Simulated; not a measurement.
Start from B (space group Cmce, No. 64; a = 2.9254 Å, b = 5.3063 Å, c = 3.2489 Å), a hypothetical structure at zero pressure, not one of boron's ordinary forms built of B₁₂ icosahedra.

Calculations: Kohn–Sham DFT with the PBEsol functional, run with PAW and 420 eV plane waves, no SOC.

One change was made to it. Results:

| quantity | base | after |
|---|---|---|
| shortest interatomic distance | 1.758 Å | 1.748 Å |
| density | 2.85 g/cm³ | 2.90 g/cm³ |
| band gap | zero | zero |

**Question.** Name the change that was made.
A) P = −2 GPa
B) P = 5 GPa
C) P = 0.7 GPa

**Answer.** B, P = 5 GPa. For comparison, the shortest interatomic distance in the other runs: P = −2 GPa gives 1.762 Å; P = 0.7 GPa gives 1.756 Å.

Relaxations can't break the symmetry they start with, and stability was not tested.
